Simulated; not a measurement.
Structure of liquid or glassy (it is in mid-quench) Ge₂₂Sb₇Te₁₈C₄ (periodic cell): The frame is taken from the quench, at a set temperature of 906 K (mean kinetic temperature of the ramp that ends there 982 K), run with the CHGNet potential and a short-range wall. The volume is set by the preparation, not predicted. It is a model cell: composition and starting density were chosen by hand, and all elements were melted together. Levels lie close to the Fermi energy in this frame, and no moments were tried. The stretch lasted under a few ps.

```
CELL_PARAMETERS angstrom
     11.10380     0.00000     0.00000
      0.00000    11.10380     0.00000
      0.00000     0.00000    11.10380
ATOMIC_POSITIONS crystal
  Ge 0.80193 0.01021 0.37433
  Ge 0.97101 0.74483 0.54491
  Ge 0.21796 0.19587 0.25611
  Ge 0.65713 0.84801 0.26930
  Ge 0.14861 0.65436 0.28728
  Ge 0.99708 0.64338 0.73687
  Ge 0.23864 0.17791 0.79087
  Ge 0.35531 0.41249 0.67773
  Ge 0.02777 0.79353 0.05590
  Ge 0.12186 0.92843 0.33077
  Ge 0.87825 0.77660 0.33181
  Ge 0.66540 0.17701 0.87348
  Ge 0.74731 0.23648 0.05480
  Ge 0.51993 0.59307 0.20141
  Ge 0.70439 0.40636 0.17090
  Ge 0.39427 0.18854 0.62004
  Ge 0.62479 0.22100 0.61631
  Ge 0.51874 0.85138 0.46111
  Ge 0.41190 0.47910 0.91686
  Ge 0.35502 0.04028 0.09377
  Ge 0.45963 0.28591 0.09859
  Ge 0.01785 0.29426 0.92464
  Sb 0.34499 0.83976 0.25174
  Sb 0.44079 0.70504 0.63742
  Sb 0.33237 0.93792 0.59884
  Sb 0.65875 0.53272 0.81886
  Sb 0.80343 0.78157 0.76889
  Sb 0.92417 0.28996 0.44745
  Sb 0.17707 0.58893 0.52733
  Te 0.20209 0.79062 0.78706
  Te 0.24003 0.65995 0.00077
  Te 0.97001 0.33457 0.69015
  Te 0.02360 0.99761 0.53851
  Te 0.71074 0.00161 0.66080
  Te 0.01488 0.06174 0.91871
  Te 0.16981 0.25647 0.50068
  Te 0.96898 0.18675 0.19777
  Te 0.72899 0.98659 0.10236
  Te 0.42026 0.01335 0.85759
  Te 0.58900 0.72549 0.02328
  Te 0.92561 0.53776 0.31258
  Te 0.67101 0.32143 0.40589
  Te 0.72065 0.63231 0.54700
  Te 0.52573 0.15916 0.27981
  Te 0.39112 0.50200 0.38703
  Te 0.86109 0.65415 0.97956
  Te 0.21045 0.36800 0.07698
  C  0.55187 0.44365 0.12335
  C  0.60591 0.31571 0.75606
  C  0.52275 0.40770 0.74485
  C  0.03737 0.80078 0.23808
```

Method: PBE-D3(BJ), scalar-relativistic without spin-orbit coupling, PAW (unnamed code default set, large-core Te) (plane waves to 420 eV). Sampling: one k-point at (1/4, 1/4, 1/4); Fermi-Dirac width 0.1 eV; no spin polarisation, though the count of electrons is odd. One k-point is coarse where levels lie close to the Fermi energy, as here: forces can move by some tenths of an eV/Å on a denser mesh.

Question: What static pressure (without the ions' kinetic part) does the frame have on this sampling and cutoff?

Answer: 1.77 GPa

Question: Predict the force on each atom.

Answer: 
```csv
atom,Fx,Fy,Fz
Ge1,0.19,1.00,0.47
Ge2,-0.36,0.78,-1.18
Ge3,-0.10,-0.52,-0.01
Ge4,-0.42,-1.48,0.58
Ge5,0.37,0.34,-0.54
Ge6,1.19,-1.15,0.70
Ge7,-0.17,-0.26,0.40
Ge8,0.02,0.40,0.16
Ge9,0.79,1.21,0.47
Ge10,0.81,0.29,-0.85
Ge11,0.34,-0.07,-0.37
Ge12,-1.13,-0.05,-1.30
Ge13,1.20,-0.73,0.82
Ge14,-0.62,0.42,0.73
Ge15,1.94,1.05,0.79
Ge16,-0.07,-0.12,-0.63
Ge17,-0.24,-1.17,-1.32
Ge18,0.05,0.51,-0.46
Ge19,0.10,-0.13,-0.03
Ge20,-0.37,-0.17,0.59
Ge21,0.48,1.06,-1.12
Ge22,-0.52,0.54,0.39
Sb23,0.23,0.04,0.43
Sb24,-0.45,-1.17,0.09
Sb25,-0.29,0.81,-0.65
Sb26,0.03,0.13,-0.34
Sb27,-0.88,0.54,-0.17
Sb28,-0.55,-0.05,-1.39
Sb29,0.36,0.04,0.19
Te30,-0.40,-0.05,0.04
Te31,0.29,0.00,0.64
Te32,-0.34,0.73,1.12
Te33,-0.18,-0.58,0.17
Te34,-0.22,0.74,-0.51
Te35,0.34,-1.04,-0.03
Te36,1.70,0.06,-0.43
Te37,0.18,-0.52,0.45
Te38,0.58,0.79,-1.43
Te39,0.07,0.19,0.12
Te40,-0.26,0.56,-0.61
Te41,-0.53,-1.04,-0.27
Te42,-0.02,1.33,0.32
Te43,-0.12,-0.08,0.21
Te44,-0.83,-1.68,0.88
Te45,0.01,-0.07,0.38
Te46,0.13,-1.29,1.28
Te47,0.42,0.47,0.16
C48,-1.97,-0.37,-0.92
C49,-0.14,0.22,0.84
C50,0.12,-0.57,0.58
C51,-0.72,0.12,0.53
```
(forces in eV/Å)
